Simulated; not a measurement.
Consider a (001) superlattice of 6 double layers of MgTe and 6 of ZnTe (both in the zinc blende type), in-plane lattice that of GaSb; the cell holds Mg6Te12Zn6 (MgTe held in this type, which need not be the stable form). Offsets are the edge of ZnTe less that of MgTe.

All values below come from PBE (plane waves to 420 eV, PAW). No spin–orbit coupling; with elements this heavy it can move edges by tenths of an eV. Its k-point mesh 6×6×1, Fermi–Dirac width 0.01 eV.

### Question
Predict its period, gap and band alignment.

### Answer
period: 39.01 Å
in-plane lattice vector: 4.400 Å
strain of bulk MgTe held on this lattice, in plane and along the normal: -4.42 %, then +5.42 %
strain of bulk ZnTe held on this lattice, in plane and along the normal: +0.68 %, then -0.76 %
PBE gap of the superlattice over the mesh and listed points off it: 1.39 eV
valence offset, ZnTe less MgTe (PBE): +0.57 eV
conduction offset, ZnTe less MgTe (PBE): -0.74 eV
alignment (PBE): type I (straddling)
